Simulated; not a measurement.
# Pressure series in TlSe

Take TlSe (space group I4/mcm, No. 140) as the base.

```xyz
8
Lattice="-3.9722 3.9722 3.4845 3.9722 -3.9722 3.4845 3.9722 3.9722 -3.4845" Properties=species:S:1:pos:R:3 pbc="T T T"
Tl     0.0000     0.0000     5.2268
Tl     0.0000     0.0000     1.7423
Tl     0.0000     3.9722     1.7423
Tl     3.9722     0.0000     1.7423
Se     5.4286     1.4564     0.0000
Se    -1.4564     2.5158     3.4845
Se     2.5158     1.4564     3.4845
Se     1.4564     2.5158     0.0000
```

Cell and atoms are relaxed at each pressure.

Levels (PAW): PBEsol (420 eV, spin-orbit coupling left out); HSE06 (420 eV, without spin-orbit coupling).

Band gaps by level, all at the geometries relaxed with PBEsol:

```csv
case,PBEsol,HSE06
base,zero,–
pressure −2 GPa,0.30 eV,0.94 eV
pressure −1 GPa,zero,0.62 eV
```

Single points use the geometry relaxed with PBEsol. The hybrid gap comes from the SCF mesh plus the semilocal run's edge points and a few special points and is an upper bound. Spin-orbit coupling, missing from the scalar runs, can matter with Tl. Load acts through the strain it causes; cell and atoms are relaxed under it. Stability against distortions was not tested. All final runs are without spin polarisation. Gaps under 0.05 eV, about the width of the smearing, are given as zero. A zero or small gap of TlSe can be the functional's error rather than a property of the material.
